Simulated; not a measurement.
We consider rutile VO2 (high-temperature phase), described by r²SCAN (PAW).

Run with plane-wave cutoff 560 eV, 12×12×20 k mesh (along the axes of the cell as run), Fermi–Dirac smearing 0.05 eV, spin-polarised with parallel moments, scalar-relativistic PAW data made under PBE.

Shape and atoms are relaxed at each volume.

Pressure at four volumes; x = ln(V/9.723 Å³). One pressure is withheld.

```json
[
 {"V (Å³/atom)": "9.334", "x": "-0.0408", "P (GPa)": "11.16"},
 {"V (Å³/atom)": "9.723", "x": "0.0000", "P (GPa)": "0.00"},
 {"V (Å³/atom)": "9.918", "x": "0.0199", "P (GPa)": "-4.53"},
 {"V (Å³/atom)": "10.112", "x": "0.0392", "P (GPa)": "?"}
]
```

Question: Pass a parabola P(x) through the three rows shown, estimate the bulk modulus and its pressure derivative near zero pressure, and predict the withheld pressure.

Answer: Slopes between the rows: (0.00 − (11.16))/(0.0000 − (-0.0408)) = -273.53 and (-4.53 − (0.00))/(0.0199 − (0.0000)) = -227.64 GPa. Their difference over the span 0.0607 is c = 45.89/0.0607 = 756.0 GPa, so P(x) = 11.16 + (-273.53)(x − (-0.0408)) + 756.0 (x − (-0.0408))(x − (0.0000)). At the middle row B = −dP/dx = −[-273.53 + 756.0 × 0.0408] = 242.7 GPa, and B′ = dB/dP = 2c/B = 6.2. At x = 0.0392 the parabola gives -8.35 GPa; the run gives -8.36 GPa. The Birch–Murnaghan fit to the energies at all volumes has B0 = 242 GPa and B′ = 6.2.

Note: the magnetic order was assumed, not searched for or taken from measurement; symmetry holds this phase in the static calculation, where it need not be a minimum; the relaxation could not lower the start's symmetry, so the cell can be a saddle point above a distorted one; the bulk modulus comes from volumes at which shape and atoms were relaxed; functionals without U or exact exchange can leave correlated insulators metallic, so the missing gap need not be real.
